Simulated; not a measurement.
For SiF₄ (I-43m, No. 217, 5 atoms in the cell), r²SCAN (PAW) gives:

- lattice parameter a = 5.367 Å
- cohesive energy = 5.02 eV/atom
- band gap at the measured cell = 8.92 eV

What does PBE0 (plane waves, PAW) give for the same quantities?


- lattice constant a: 5.695 Å (grows by 6.1 %)
- cohesive energy: 4.85 eV/atom (decreases by 0.17 eV/atom)
- band gap at the measured cell: 11.07 eV (grows by 2.15 eV)

Changes are worked out from the printed values.

Unless a cell is named, each level is at its own relaxed cell (r²SCAN 15.46, PBE0 18.47 Å³/atom).

Density-functional gaps are differences of (generalised) Kohn–Sham levels.

Caveats: the relaxation could not lower the start's symmetry, so the cell can be a saddle point above a distorted one (r²SCAN, PBE0). The program's density-functional and Hartree–Fock values are scalar-relativistic unless marked +SOC, with PAW data made under PBE.
